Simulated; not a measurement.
Take TiN in the rock salt structure (space group Fm-3m, No. 225; a = 4.247 Å) as the base.

(Cell as relaxed with PBE.)

Levels (PAW): PBE (420 eV, scalar-relativistic without spin-orbit coupling); r2SCAN (500 eV, no spin-orbit coupling).

Each level relaxes its own structure.

```csv
quantity,PBE,r2SCAN
volume per atom,9.57 Å³,?
lattice parameter a,424.7 pm,?
band gap,zero,?
```

### Question
What does r2SCAN give?

### Answer

- volume per atom, r2SCAN: 9.48 Å³
- lattice parameter a, r2SCAN: 423.3 pm
- band gap, r2SCAN: zero

PBE's volume per atom lies 0.097 Å³ above r2SCAN's (1.0 %); PBE's lattice parameter a lies 1.4 pm above r2SCAN's (0.3 %); the two agree on the band gap. Neither level is exact; r2SCAN is the comparison here, not a measurement.

Whether these cells are dynamically stable was not tested. All final runs are without spin polarisation. An odd electron count without spin: TiN.
